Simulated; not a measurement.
AlN: pressure series

Start from AlN in the rock salt structure (space group Fm-3m, No. 225; a = 4.045 Å; a model cell, its experimental status unchecked).

Cell and atoms are relaxed at each pressure.

Levels (PAW): PBEsol (420 eV, no SOC); HSE06 (420 eV, no spin-orbit coupling).

Band gaps by level, all at the geometries relaxed with PBEsol:

| case | PBEsol | HSE06 |
|---|---|---|
| base | 4.55 eV | 6.02 eV |
| pressure −2 GPa | 4.47 eV | 5.94 eV |
| pressure −1 GPa | 4.51 eV | 5.98 eV |
| pressure 0.3 GPa | 4.56 eV | 6.04 eV |
| pressure 1.5 GPa | 4.60 eV | 6.08 eV |
| pressure 3 GPa | 4.65 eV | 6.14 eV |
| pressure 5 GPa | 4.72 eV | 6.22 eV |
| pressure 7.5 GPa | 4.81 eV | 6.31 eV |

Single points use the geometry relaxed with PBEsol. HSE06 gaps are upper bounds (no full band path). Load acts through the strain it causes; cell and atoms are relaxed under it. No phonon test of stability was made. Competing high-pressure phases were not computed. The base started in P3_121 and relaxed to Fm-3m at this level. This is not the structure that AlN has at room temperature and ambient pressure.
